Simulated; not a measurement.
**Effect of biaxial strain −4.79 %, plane normal [001], relaxed out of plane on PbI2**

Start from PbI₂ in the CdI2 type structure (space group P-3m1, No. 164; a = 4.560 Å, c = 7.054 Å). Axes: x lies along a and z along c of the hexagonal cell.

The change: compressive biaxial strain of 4.79 % in the plane normal to [001], as in epitaxy on a mismatched substrate; the out-of-plane cell vector and the atoms relax.

Computed with r2SCAN+rVV10, no spin-orbit coupling. k-mesh 8×8×5 (Γ-centred); smearing 0.05 eV (Fermi–Dirac).

```csv
quantity,base,changed,shift
volume per atom,42.34 Å³,40.08 Å³,-2.26 Å³
space group,P-3m1 (No. 164),P-3m1 (No. 164),–
shortest interatomic distance,3.236 Å,3.208 Å,-0.028 Å
"pressure (mean of the normal stresses, compression positive)",0.0 kbar,10.9 kbar,+10.9 kbar
band gap,2.58 eV,2.72 eV,+0.134 eV
gap character,direct at A,direct at A,–
width of the top valence band,0.92 eV,1.40 eV,+0.48 eV
electron mass,"1.3 mₑ along k, 0.24 mₑ across (at A)","0.88 mₑ along k, 0.23 mₑ across (at A)",–
hole mass,"0.61 mₑ along k, 1.0 mₑ across (at A)","0.36 mₑ along k, 1.3 mₑ across (at A)",–
out-of-plane strain,–,+4.43 %,–
ratio −ε⊥/ε∥,–,0.93,–
mean in-plane stress (compression positive),–,+1.6 GPa,–
```

Spin-orbit coupling, missing from the scalar runs, can matter with I and Pb. Effective masses come from finite differences of ±0.01 Å⁻¹. Along k means along the line from Γ to the band edge. No phonon test of stability was made.
